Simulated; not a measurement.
# Report: zincblende GaAs (F-43m), uniaxial stress along [110]

Cell and atoms are relaxed with PBEsol to each stress (compression positive); bands and masses by r2SCAN with spin-orbit coupling, rigid bands (plane waves, PAW). Strains are changes of length against the unloaded cell.

```
GaAs
1.0
    0.00000     2.82931     2.82931
    2.82931     0.00000     2.82931
    2.82931     2.82931     0.00000
Ga As
1 1
Cartesian
  0.00000   0.00000   0.00000
  1.41466   1.41466   1.41466
```

```json
[
 {"stress (GPa)": "-8.40", "strain [110] (%)": "10.11", "strain [1−10] (%)": "-0.01", "strain [00−1] (%)": "-4.80", "gap (eV)": "0.306", "mean mₑ*": "0.151"},
 {"stress (GPa)": "-6.00", "strain [110] (%)": "6.46", "strain [1−10] (%)": "-0.04", "strain [00−1] (%)": "-2.95", "gap (eV)": "0.445", "mean mₑ*": "0.051"},
 {"stress (GPa)": "-3.60", "strain [110] (%)": "3.55", "strain [1−10] (%)": "-0.05", "strain [00−1] (%)": "-1.58", "gap (eV)": "0.627", "mean mₑ*": "0.052"},
 {"stress (GPa)": "-1.20", "strain [110] (%)": "1.10", "strain [1−10] (%)": "-0.02", "strain [00−1] (%)": "-0.48", "gap (eV)": "0.809", "mean mₑ*": "0.057"},
 {"stress (GPa)": "0", "strain [110] (%)": "0", "strain [1−10] (%)": "0", "strain [00−1] (%)": "0", "gap (eV)": "0.891", "mean mₑ*": "0.059"},
 {"stress (GPa)": "1.20", "strain [110] (%)": "-1.04", "strain [1−10] (%)": "0.02", "strain [00−1] (%)": "0.45", "gap (eV)": "0.895", "mean mₑ*": "0.061"},
 {"stress (GPa)": "3.60", "strain [110] (%)": "-2.96", "strain [1−10] (%)": "0.08", "strain [00−1] (%)": "1.27", "gap (eV)": "0.845", "mean mₑ*": "0.066"}
]
```

[110] is the direction of the load. Masses are conductivity masses at 300 K in electron masses, harmonic means over x, y and z.

Q: From the two loads next to zero, find the Young modulus and the ratio of transverse to axial strain, taking [1−10].

A: Between -1.20 and 1.20 GPa the strain along [110] changes by -2.14 % and that along [1−10] by 0.04 %. The modulus is 2.40/0.0214 = 112 GPa and the ratio of the strains -0.02, that is a Poisson ratio of 0.02 (PBEsol, atoms relaxed).

Q: Is the response still linear at the largest tension?

A: The modulus predicts 7.49 % at -8.40 GPa; the table has 10.11 %, so the crystal is softer there.

Q: How fast does the gap move on either side of zero load?

A: Under tension, (0.809 − 0.891) eV over -1.20 GPa = 68 meV/GPa, or about -7.5 eV per unit strain; under compression the gap hardly moves up to 1.20 GPa (0.895 eV) and then falls, on average by (0.845 − 0.891) eV over 3.60 GPa = -13 meV/GPa, or about 1.6 eV per unit strain. The two slopes part by 81 meV/GPa; gaps are resolved to about 0.01 eV, which allows 11 meV/GPa, so they differ: the gap has its maximum somewhere between zero load and 3.60 GPa of compression. Between -8.40 and -6.00 GPa the mean electron mass goes from 0.151 to 0.051, the mark of other valleys taking the electrons.

Masses are those of dilute carriers in rigid bands with one relaxation time, without polarons. Third decimals of gaps are kept for the arithmetic. Every relaxation keeps the zincblende phase (space group Imm2 under this load), so a transition, a distortion that breaks the symmetry or fracture can't show.
